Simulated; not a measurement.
The parent structure is Mg₃Sb₂ (space group P-3m1, No. 164; a = 4.596 Å, c = 7.272 Å).

Now apply this change: the cell is scaled by 0.9517 in all directions, atoms relaxed at fixed cell.

Levels (PAW): PBE (420 eV, without spin-orbit coupling); r2SCAN (500 eV, without spin-orbit coupling); HSE06 (420 eV, spin-orbit coupling left out); PBE+SOC (420 eV, with spin-orbit coupling).

One geometry, relaxed with PBE, under each level:

```tsv
level	band gap	pressure
PBE	zero	8.5 GPa
r2SCAN	0.35 eV	7.8 GPa
HSE06	(withheld)	–
PBE+SOC	zero	8.5 GPa
```

**Question.** Give the withheld HSE06 results.

**Answer.** 
- HSE06, band gap: 0.43 eV

Single points use the geometry relaxed with PBE. Their cutoffs differ, which shifts pressures a little. HSE06 gaps are upper bounds (no full band path). Differences between runs with and without spin-orbit coupling are approximate. With Sb present, leaving out spin-orbit coupling can change the band edges. The cells carry an imposed strain or load. No phonon test of stability was made. The runs without spin-orbit coupling are not spin-polarised. Gaps under 0.05 eV, about the width of the smearing, are given as zero. The zero or small gap of Mg3Sb2 can change with the level of theory.
